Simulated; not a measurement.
A (6,6) TiO2 nanotube, off equilibrium:

```yaml
crystal:
  lattice:
    - [23.50000, 0.00000, 0.00000]
    - [0.00000, 23.50000, 0.00000]
    - [0.00000, 0.00000, 2.99000]
  atoms:
    - { symbol: O, position: [0.75572, 0.54509, 0.50000] }
    - { symbol: O, position: [0.65150, 0.55514, 0.00000] }
    - { symbol: Ti, position: [0.71044, 0.50000, 0.00000] }
    - { symbol: O, position: [0.60363, 0.62351, 0.50000] }
    - { symbol: Ti, position: [0.68225, 0.60522, 0.50000] }
    - { symbol: O, position: [0.69891, 0.66691, 0.00000] }
    - { symbol: O, position: [0.58881, 0.74400, 0.50000] }
    - { symbol: O, position: [0.52800, 0.65877, 0.00000] }
    - { symbol: Ti, position: [0.60522, 0.68225, 0.00000] }
    - { symbol: O, position: [0.44486, 0.65150, 0.50000] }
    - { symbol: Ti, position: [0.50000, 0.71044, 0.50000] }
    - { symbol: O, position: [0.45491, 0.75572, 0.00000] }
    - { symbol: O, position: [0.33309, 0.69891, 0.50000] }
    - { symbol: O, position: [0.37649, 0.60363, 0.00000] }
    - { symbol: Ti, position: [0.39478, 0.68225, 0.00000] }
    - { symbol: O, position: [0.34123, 0.52800, 0.50000] }
    - { symbol: Ti, position: [0.31775, 0.60522, 0.50000] }
    - { symbol: O, position: [0.25600, 0.58881, 0.00000] }
    - { symbol: O, position: [0.24428, 0.45491, 0.50000] }
    - { symbol: O, position: [0.34850, 0.44486, 0.00000] }
    - { symbol: Ti, position: [0.28956, 0.50000, 0.00000] }
    - { symbol: O, position: [0.39637, 0.37649, 0.50000] }
    - { symbol: Ti, position: [0.31775, 0.39478, 0.50000] }
    - { symbol: O, position: [0.30109, 0.33309, 0.00000] }
    - { symbol: O, position: [0.41119, 0.25600, 0.50000] }
    - { symbol: O, position: [0.47200, 0.34123, 0.00000] }
    - { symbol: Ti, position: [0.39478, 0.31775, 0.00000] }
    - { symbol: O, position: [0.55514, 0.34850, 0.50000] }
    - { symbol: Ti, position: [0.50000, 0.28956, 0.50000] }
    - { symbol: O, position: [0.54509, 0.24428, 0.00000] }
    - { symbol: O, position: [0.66691, 0.30109, 0.50000] }
    - { symbol: O, position: [0.62351, 0.39637, 0.00000] }
    - { symbol: Ti, position: [0.60522, 0.31775, 0.00000] }
    - { symbol: O, position: [0.65877, 0.47200, 0.50000] }
    - { symbol: Ti, position: [0.68225, 0.39478, 0.50000] }
    - { symbol: O, position: [0.74400, 0.41119, 0.00000] }
```

Calculation: PBE (plane waves to 420 eV, PAW). Mesh 1×1×12. No spin polarisation, so a magnetic state wasn't tested. One-dimensional cell, images about 11 Å apart. A hypothetical model, rolled from the flat sheet. Fermi–Dirac width 0.02 eV.

### Question
What forces act on the atoms (eV/Å, in the order given)?

### Answer
```
atom      Fx      Fy     Fz
----  ------  ------  -----
O1    -3.692  -1.040  0.000
O2     2.642   0.864  0.000
Ti3    1.121   0.543  0.000
O4     1.856   2.069  0.000
Ti5    0.699   1.031  0.000
O6    -2.678  -2.747  0.000
O7    -0.945  -3.718  0.000
O8     0.573   2.720  0.000
Ti9    0.090   1.242  0.000
O10   -0.864   2.642  0.000
Ti11  -0.543   1.121  0.000
O12    1.040  -3.692  0.000
O13    2.747  -2.678  0.000
O14   -2.069   1.856  0.000
Ti15  -1.031   0.699  0.000
O16   -2.720   0.573  0.000
Ti17  -1.242   0.090  0.000
O18    3.718  -0.945  0.000
O19    3.692   1.040  0.000
O20   -2.642  -0.864  0.000
Ti21  -1.121  -0.543  0.000
O22   -1.856  -2.069  0.000
Ti23  -0.699  -1.031  0.000
O24    2.678   2.747  0.000
O25    0.945   3.718  0.000
O26   -0.573  -2.720  0.000
Ti27  -0.090  -1.242  0.000
O28    0.864  -2.642  0.000
Ti29   0.543  -1.121  0.000
O30   -1.040   3.692  0.000
O31   -2.747   2.678  0.000
O32    2.069  -1.856  0.000
Ti33   1.031  -0.699  0.000
O34    2.720  -0.573  0.000
Ti35   1.242  -0.090  0.000
O36   -3.718   0.945  0.000
```
